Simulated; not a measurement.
# Hypothetical P4_2/nmc SnO2, pressure series

Base system: SnO₂ (space group P4_2/nmc, No. 137; a = 3.558 Å, c = 5.403 Å; a hypothetical phase, not in the database extracts checked).

Cell and atoms are relaxed at each pressure.

Levels (PAW): PBEsol (420 eV, no spin-orbit coupling); HSE06 (420 eV, no spin-orbit coupling).

Band gaps by level, all at the geometries relaxed with PBEsol:

| case | PBEsol | HSE06 |
|---|---|---|
| base | 0.93 eV | 2.47 eV |
| pressure −2 GPa | 0.87 eV | 2.39 eV |
| pressure −1 GPa | 0.90 eV | 2.43 eV |
| pressure 0.3 GPa | 0.94 eV | 2.48 eV |
| pressure 0.7 GPa | 0.96 eV | 2.49 eV |
| pressure 3 GPa | 1.03 eV | 2.58 eV |
| pressure 5 GPa | 1.09 eV | 2.66 eV |
| pressure 7.5 GPa | 1.17 eV | 2.75 eV |

Single points use the geometry relaxed with PBEsol. HSE06 was sampled on its mesh, a few special points and the semilocal edge points, so its gap is an upper bound. Load acts through the strain it causes; cell and atoms are relaxed under it. Stability against distortions was not tested. Competing high-pressure phases were not computed. No dispersion term is included in the PBEsol runs.
